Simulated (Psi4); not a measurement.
Psi4 1.11, R2SCAN/def2-svp: Zn(Br)(OMe)(NH3)2 (C[O][Zn](<-[NH3])(<-[NH3])[Br]), 15 atoms. The geometry is a generated start, not checked to be a minimum at this level.

* **task**: gradient
* **method**: r2scan
* **basis**: def2-svp
* **memory**: 7 GB
* **scf_type**: df (default)
* **guess**: auto, which took SAD (default)
* **diis_max_vecs**: 10 (default)
* **scf_initial_accelerator**: adiis (default)
* **e_convergence**: 1e-08 (default)
* **d_convergence**: 1e-08 (default)
* **basis functions (reference run)**: 164
* **grid points (reference run)**: 2719828

```xyz
15

Zn     0.2367     0.3824     0.5565
Br     1.0159     1.6758     2.2897
O     -1.2279    -0.1214    -0.3269
C     -2.4977     0.4338    -0.4243
H     -2.4948     1.4133    -0.9227
H     -3.1234    -0.2437    -1.0213
H     -2.9805     0.5598     0.5571
N      0.9109    -1.6557     1.0663
H      0.4579    -2.2512     0.3782
H      0.5177    -1.9023     1.9708
H      1.9001    -1.8901     1.0981
N      1.6635     0.8344    -1.0871
H      1.2607     1.5806    -1.6456
H      1.7798     0.0393    -1.7063
H      2.5809     1.1449    -0.7824
```
Charge 0, spin multiplicity 1.

The reference run has dft_radial_points = 200, dft_spherical_points = 974, dft_pruning_scheme = none (default); it is not itself proven converged. One run each, on a shared machine, so no times are given.

Settings tried, all else as in the reference:
- dft_radial_points = 75 (default), dft_spherical_points = 302 (default)
- dft_radial_points = 99, dft_spherical_points = 590, dft_pruning_scheme = treutler
- dft_radial_points = 75 (default), dft_spherical_points = 302 (default), dft_pruning_scheme = treutler
- dft_radial_points = 150, dft_spherical_points = 770
- dft_radial_points = 99, dft_spherical_points = 590, dft_pruning_scheme = robust
- dft_radial_points = 99, dft_spherical_points = 590
- dft_radial_points = 50, dft_spherical_points = 194
- dft_radial_points = 25, dft_spherical_points = 50
- dft_radial_points = 35, dft_spherical_points = 110
- dft_radial_points = 75 (default), dft_spherical_points = 434
- dft_radial_points = 75 (default), dft_spherical_points = 302 (default), dft_pruning_scheme = robust

Task: Which settings reproduce the reference to 10 meV/atom in energy, 100 meV/Å in forces (largest component)?

Result: Within it: dft_radial_points = 150, dft_spherical_points = 770; dft_radial_points = 99, dft_spherical_points = 590, dft_pruning_scheme = robust; dft_radial_points = 99, dft_spherical_points = 590; dft_radial_points = 75 (default), dft_spherical_points = 302 (default); dft_radial_points = 75 (default), dft_spherical_points = 302 (default), dft_pruning_scheme = robust; dft_radial_points = 75 (default), dft_spherical_points = 434. At the edge (between 0.75 and 1.33 times the tolerance): dft_radial_points = 75 (default), dft_spherical_points = 302 (default), dft_pruning_scheme = treutler. Outside: dft_radial_points = 99, dft_spherical_points = 590, dft_pruning_scheme = treutler; dft_radial_points = 50, dft_spherical_points = 194; dft_radial_points = 35, dft_spherical_points = 110; dft_radial_points = 25, dft_spherical_points = 50.

```
setting                                                                                                grid points  energy against the reference  difference in forces (largest component)
-----------------------------------------------------------------------------------------------------  -----------  ----------------------------  ----------------------------------------
the reference                                                                                              2719828                             —                                         —
dft_radial_points = 150, dft_spherical_points = 770                                                        1622863               +0.013 meV/atom                                 2.0 meV/Å
dft_radial_points = 99, dft_spherical_points = 590, dft_pruning_scheme = robust                             576111                −0.19 meV/atom                                  24 meV/Å
dft_radial_points = 99, dft_spherical_points = 590                                                          823831                −0.19 meV/atom                                  24 meV/Å
dft_radial_points = 75 (default), dft_spherical_points = 302 (default)                                      321578                 −2.6 meV/atom                                  66 meV/Å
dft_radial_points = 75 (default), dft_spherical_points = 302 (default), dft_pruning_scheme = robust         220126                 −2.6 meV/atom                                  66 meV/Å
dft_radial_points = 75 (default), dft_spherical_points = 434                                                461584                 −2.6 meV/atom                                  68 meV/Å
dft_radial_points = 75 (default), dft_spherical_points = 302 (default), dft_pruning_scheme = treutler       176566                 −5.0 meV/atom                                 120 meV/Å
dft_radial_points = 99, dft_spherical_points = 590, dft_pruning_scheme = treutler                           428871                 −3.0 meV/atom                                 150 meV/Å
dft_radial_points = 50, dft_spherical_points = 194                                                          139791                  +12 meV/atom                                 150 meV/Å
dft_radial_points = 35, dft_spherical_points = 110                                                           55692                 −320 meV/atom                                 520 meV/Å
dft_radial_points = 25, dft_spherical_points = 50                                                            18156                 +740 meV/atom                                 820 meV/Å
```

Total energies are compared; such shifts often cancel in part in energy differences. The gradients leave out the derivatives of the grid weights. No test of the SCF solution's stability was run. The tolerance is a choice made for this comparison.
